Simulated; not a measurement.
Start of a relaxation of 3C silicon carbide (1 1 1) on wurtzite AlN (0 0 1) (film strained to the substrate, started from cuts of the bulks and a machine-learned relaxation; slabs Al6N6 and C5Si5; a hypothetical interface, cut so that each slab's end atoms keep only one bond to their own slab), prepared with a machine-learned potential:

```xyz
22
Lattice="3.1303 0.0000 -0.0077 1.5651 2.7109 -0.0135 2.0122 0.7969 29.2404" Properties=species:S:1:pos:R:3 pbc="T T T"
Al     1.5044     1.3541     0.8697
Al     3.1296     1.9257     3.4319
N      1.5632     1.0331     2.8361
N      3.1276     1.8711     5.3308
Al     1.5634     0.9671     5.9710
Al     3.1307     1.8668     8.4756
N      1.5644     0.9619     7.8544
N      3.1356     1.8980    10.3590
Al     1.5725     1.0010    10.9872
Al     3.1566     1.9672    13.4302
N      1.5880     1.0573    12.8706
N      3.2107     2.2258    15.2616
C      3.2699     2.4706    16.4060
C      3.3327     0.8844    18.8465
C      4.9176     1.8502    21.3443
C      3.3671     2.7713    23.8574
C      3.3788     0.9162    26.3631
Si     3.3295     2.6798    18.2804
Si     3.3500     0.9421    20.7550
Si     4.9287     1.8692    23.2385
Si     3.3773     2.7292    25.7377
Si     3.4068     0.6412    28.1818
```

These are PBE (plane waves to 420 eV, PAW) values and carry that method's errors. Spin–orbit coupling is left out; the runs are not spin-polarised. Its k-point mesh 8×8×1, Fermi–Dirac width 0.05 eV.

Held fixed: cell quantities a, b, gamma; free forces relaxed under 0.04 eV/Å.

Task: What does it relax into, and how much energy is released?

Result: The energy falls by 0.609 eV, and the end has space group P1. The end atoms finish stacked in nearly straight chains, Al–N–C–Si at one junction (with a very short N–C bond) and C–Si–Al–N at the other, which was clearly bent at the start and straightens. This is where these cuts relax to from this start, not a model of the most stable SiC/AlN interface.

```xyz
22
Lattice="3.1302 -0.0003 -0.0265 1.5647 2.7095 -0.0939 1.8381 0.0341 30.1117" Properties=species:S:1:pos:R:3 pbc="T T T"
Al     1.4621     0.5818     1.2779
Al     3.0484     1.5674     3.7493
N      1.4786     0.6467     3.2324
N      3.0656     1.6296     5.6774
Al     1.5056     0.7439     6.2856
Al     3.0926     1.7251     8.7429
N      1.5228     0.8049     8.2138
N      3.1097     1.7850    10.6710
Al     1.5497     0.8989    11.2809
Al     3.1364     1.8777    13.7277
N      1.5667     0.9577    13.2109
N      3.1535     1.9229    15.6157
C      3.1643     1.9560    16.7959
C      3.1866     0.2255    19.2920
C      4.7736     1.2053    21.7845
C      3.2302     2.1863    24.2935
C      3.2525     0.4580    26.8628
Si     3.1814     2.0145    18.6618
Si     3.2035     0.2842    21.2251
Si     4.7902     1.2643    23.6989
Si     3.2469     2.2460    26.2070
Si     3.2683     0.5142    28.7761
```
